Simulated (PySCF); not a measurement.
PySCF 2.14.0, HF/gth-dzvp, GTH-PBE pseudopotentials, periodic, gdf: 3C-SiC, 2 atoms. Basis and mesh were picked for this test and aren't claimed converged.

| Property | Result |
|---|---|
| cell | 3.08, 3.08, 3.08 Å; 60, 60, 60° |
| task | energy |
| method | hf |
| basis | gth-dzvp |
| two-electron scheme | gdf |
| pseudo | gth-pbe |
| k mesh | 2×2×2 |
| mol.max_memory | 64000 MB |
| mf.init_guess | minao (default) |
| mf.DIIS | CDIIS (default) |
| mf.diis_space | 8 (default) |
| basis functions | 26 |
| k-points | 8 |

Hardware: Arm Neoverse V2, 96 cores on 1 socket, no SMT, 1 L3 cache group.

Times are wall-clock medians of two to five runs, from launch to exit, with nothing else on the machine. Unless noted, each process is bound to its own block of adjacent cores. The build: PyPI wheel: OpenMP (GNU), a bundled serial OpenBLAS 0.3.3 under its C layer, NumPy's threaded OpenBLAS held to generic ARMv8 kernels, libcint, Libxc; another build can shift the numbers. Scratch files lie in a memory file system.

Started as
```bash
OMP_NUM_THREADS=32 OPENBLAS_NUM_THREADS=1 python -u run.py
```
(32 threads, 1 BLAS thread, two_electron_scheme = gdf) it takes 9.4 s and 9 Fock builds (products with the orbital Hessian counted alike).

Task: Predict the time once the run is changed to two_electron_scheme = rsdf.

Result: About 35 s (2 runs within 1 %): 3.7× as long. The largest move is in one-off fitting integrals (inside the first J/K call): 6.2 s to 32 s. Change in the result: energy under 0.001 meV/atom.
